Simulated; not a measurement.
We consider rock-salt NbN (cubic form, which distorts at low temperature), described by r²SCAN0 (PAW).

Input file:

Input:
```yaml
crystal:
  lattice:
    - [0.0, 2.2247972647, 2.2247972647]
    - [2.2247972647, 0.0, 2.2247972647]
    - [2.2247972647, 2.2247972647, 0.0]
  atoms:
    - { symbol: Nb, position: [0.0, 0.0, 0.0] }
    - { symbol: N, position: [0.5, 0.5, 0.5] }
basis:
  ecutwfc: 520
  ecutrho_ratio: 4
  xc_grid: 3
kpoints:
  mp_grid: { grid: [10, 10, 10] }
hamiltonian:
  xc: r2scan0
  dispersion: none
  pseudopotentials: { kind: paw }
scf:
  occupations: { method: fermi_dirac, width: 0.05 }
  convergence: { dr2_threshold: 0.0000000002 }
output:
  forces: true
  stress: true
  eigenvalues: true
```

The run printed, among other lines:

```
WARN output.stress: scf.exx.energy_threshold = 1e-6 eV is looser than the 2e-8 eV advised for a stress under a hybrid functional (1e-8 eV for each atom of the …
Crystal: 2 atoms, lattice volume = 22.024 Å³
Basis set: ecut = 520 eV, 609 PW (Γ), exchange–correlation on 72×72×72 points (27 copies of the dense FFT grid, shifted against one another)
Bands: 13, of which v1, the nominal top of the filled ones, is band 9 counted from 1 (8 counted from 0)
Symmetry: 48 space group operations
Space group: Fm-3m (ITA 225), of the structure as read, at distance tolerance 2.8e-5 Å
k-points: 47 of 1000
Functional: x = r2scan, c = r2scan; τ floored in thin density (d = 2e-4 eV/Å³), warm-up for x = 0.75 r2scan + 0.25 exact, c = r2scan; τ floored in thin density (d = 2e-4 eV/Å³)
SCF iter   1: F=—  HF=-4950.633739 eV  |F-HF|=—  |Δ(HF+E_count)|=         —  Δρ=1.48e-2  dr2=5.29e-2  dr2_τ=1.27e-1
SCF iter   2: F=—  HF=-4950.652534 eV  |F-HF|=—  |Δ(HF+E_count)|=   1.88e-2  Δρ=7.00e-3  dr2=5.94e-3  dr2_τ=1.31e-3
  ...
SCF 1 converged in 8 iterations: F = -4950.652927 eV  dr2 = 6.96e-12
Crystal: 2 atoms, lattice volume = 22.024 Å³
Initial density: handed on by an earlier stage of this run
Functional: x = 0.75 r2scan + 0.25 exact, c = r2scan; τ floored in thin density (d = 2e-4 eV/Å³)
SCF 2 converged in 8 iterations: F = -4949.171594 eV  dr2 = 2.33e-12
Crystal: 2 atoms, lattice volume = 22.024 Å³
Crystal: 2 atoms, lattice volume = 22.024 Å³
SCF 4 converged in 10 iterations: F = -4949.181933 eV  dr2 = 9.37e-12
Crystal: 2 atoms, lattice volume = 22.024 Å³
SCF iter   1: F=—  HF=-4949.181933 eV  |F-HF|=—  |Δ(HF+E_count)|=         —  Δρ=5.48e-7  dr2=4.98e-11  dr2_τ=1.05e-11
SCF iter   2: F=-4949.181933 eV  HF=-4949.181933 eV  |F-HF|=9.09e-13  |Δ(HF+E_count)|=  2.46e-11  Δρ=3.28e-7  dr2=8.18e-12  dr2_τ=4.15e-12
SCF 5 converged in 2 iterations: F = -4949.181933 eV  dr2 = 8.18e-12
Free energy (F): -4949.181933 eV
Internal energy: -4949.179372 eV  (E = F + TS)
E sigma→0 (E₀):  -4949.180653 eV
Fermi energy:    20.028366 eV
--- Forces (eV/Å), atoms counted from 1 ---
  atom   1  Nb    -0.00000000    -0.00000000    -0.00000000
  atom   2  N      0.00000000    -0.00000000     0.00000000
--- Stress (GPa, compression-positive) ---
      -15.321369       0.000000       0.000000
        0.000000     -15.321369       0.000000
        0.000000       0.000000     -15.321369
  P = ⅓ Tr σ = -15.3214 GPa (-153.214 kbar)
```

The cell is one volume of an energy–volume scan, off the minimum.

The PAW data were made under PBE.

Note: the run has no spin polarisation, so it can have missed a magnetic state. Note: the run warned that the count of filled bands differs between k points. Note: symmetry holds this phase in the static calculation, where it need not be a minimum.

Cost on a shared machine: roughly 2.8 core-minutes.
